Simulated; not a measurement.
SiH2Cl2 adsorbed on different surfaces

Calculation: PBE-D3(BJ) (plane waves to 420 eV, PAW). Energies are static, against the free molecule and the relaxed surface, one molecule a surface cell, each from one prepared geometry; negative means bound. Cells are small and meshes coarse, so shifts of a tenth of an eV are possible. Spin was allowed only where an open shell was expected (on metallic slabs mostly not); no spin-orbit coupling or Hubbard U.

```tsv
surface	adsorption energy (eV)	of which D3 dispersion (eV)
alpha-Al2O3(0001), fully hydroxylated	-0.55	-0.46
Si(100)-2x1:F	-0.29	-0.31
Si(111):H with two NH2	-0.37	-0.35
Si(111):Br	-0.29	-0.30
```

Q: By what factor does the residence time at 573 K on the strongest binder exceed that on the weakest, for equal prefactors?

A: Residence times go as exp(-E_ads / kT) with kT = 0.0494 eV, so the ratio is exp((0.55 - 0.29) / 0.0494) = about 10^2.3, for alpha-Al2O3(0001), fully hydroxylated over Si(111):Br or Si(100)-2x1:F, which tie as the weakest binders. A shift of a tenth of an eV in either energy would change this ratio by nearly a factor of ten.
